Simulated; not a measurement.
**Alloy series in CdS**

Consider CdS in the wurtzite structure (space group P6_3mc, No. 186).

```
CELL_PARAMETERS angstrom
      4.19618     0.00000     0.00000
     -2.09809     3.63400     0.00000
      0.00000     0.00000     6.82953
ATOMIC_POSITIONS crystal
  Cd 0.33333 0.66667 0.99917
  Cd 0.66667 0.33333 0.49917
  S  0.33333 0.66667 0.37563
  S  0.66667 0.33333 0.87563
```

The other end (x = 1) is CdTe in the wurtzite structure (space group P6_3mc, No. 186; a model cell, its experimental status unchecked): 36.26 Å³/atom, gap 0.62 eV; this end may not be an ambient phase.

Te replaces a fraction x of S; each row is one arrangement (x, atoms in the cell, starting space group or random), fully relaxed.

Computed with plane-wave PAW DFT at the PBE level (unnamed code 420 eV), spin-orbit coupling left out.

Notes on the quantities. mixing energy: to 0.01 eV only: unlike meshes or grids; against an end that may be hypothetical.

```csv
change,band gap,mixing energy
base,1.11 eV,–
"x(Te) = 0.333, 12 atoms, P6_3mc",zero,+0.04 eV/atom
"x(Te) = 0.333, 12 atoms, Cm",0.55 eV,+26 meV/atom
"x(Te) = 0.5, 12 atoms, Cm",0.40 eV,+32 meV/atom
"x(Te) = 0.75, 8 atoms, P3m1",0.25 eV,+35 meV/atom
```

Each cell is one ordered arrangement of few atoms, which overstates ordering effects compared with a random alloy. With Te present, leaving out spin-orbit coupling can change the band edges. Stability against distortions was not tested. All final runs are without spin polarisation. This is not the structure that CdTe has at room temperature and ambient pressure. A zero or small gap of Cd3TeS2 and Cd4Te3S can be the functional's error rather than a property of the material.
